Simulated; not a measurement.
The parent structure is CsPbBr3 in the cubic perovskite structure (space group Pm-3m, No. 221; a = 5.872 Å).

Modification: cell and atoms relaxed at a pressure of 1.8 GPa.

Levels (PAW): PBEsol (420 eV, scalar-relativistic without spin-orbit coupling); PBEsol+SOC (420 eV, spin-orbit coupling included).

The geometry is relaxed with PBEsol.

| Property | Result |
|---|---|
| PBEsol band gap | 1.11 eV |
| PBEsol gap character | direct at R |
| PBEsol pressure | 1.80 GPa |

Task: What does PBEsol+SOC give at this geometry for the band gap, gap character and pressure?

Result: The band gap shrinks by 1.01 eV (1.11 eV → 0.10 eV); the gap character stays direct at R; the pressure decreases by 0.18 GPa (1.80 GPa → 1.62 GPa).

Single points use the geometry relaxed with PBEsol. The spin-orbit shifts are approximate. With Pb present, leaving out spin-orbit coupling can change the band edges. Load acts through the strain it causes; cell and atoms are relaxed under it. No phonon test of stability was made. Many cubic perovskites are stable only at high temperature; tilts and polar distortions were not tested. This is not the structure that CsPbBr3 has at room temperature and ambient pressure. The zero or small gap of CsPbBr3 under pressure 1.8 GPa can change with the level of theory.
